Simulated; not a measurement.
How far PBE and PBEsol part for Al2Cu, strain tensor (xx, yy, zz, yz, xz, xy) = (+0.54, +1.00, −0.70, −2.02, +0.17, +0.13) %

Start from Al$_{2}$Cu (space group I4/mcm, No. 140; a = 6.0594 Å, c = 4.8739 Å). Axes: x, y, z lie along a, b, c of the conventional cell.

(Cell as relaxed with PBE.)

Levels (PAW, earlier PAW set): PBE (420 eV, no SOC); PBEsol (420 eV, no SOC).

Each level relaxes its own structure.

```tsv
base	PBE	PBEsol
volume per atom	14.91 Å³	14.45 Å³
lattice parameter a	6.059 Å	6.002 Å
band gap	zero	zero
```

Modification: the symmetric strain tensor [0.0054 0.0013 0.0017; 0.0013 0.0100 -0.02015; 0.0017 -0.02015 -0.0070]; the atoms relax in the strained cell.

| quantity | PBE | PBEsol |
|---|---|---|
| pressure (mean of the normal stresses, compression positive) | -0.8 GPa | -0.8 GPa |
| largest internal atomic displacement | 0.025 Å | 0.024 Å |
| shortest interatomic distance | 2.421 Å | 2.391 Å |
| energy relative to the base (free energy F) | +3.2 meV/atom | +3.2 meV/atom |

PBE's shortest interatomic distance lies 0.030 Å above PBEsol's (1.2 %); the two agree on the pressure and energy relative to the base. Neither level is exact; PBEsol is the comparison here, not a measurement.

Without a gap, meshes like the base's 12×12×12 leave anisotropic stresses uncertain by several tenths of a GPa, and small strain energies with them. Whether these cells are dynamically stable was not tested. All final runs are without spin polarisation.
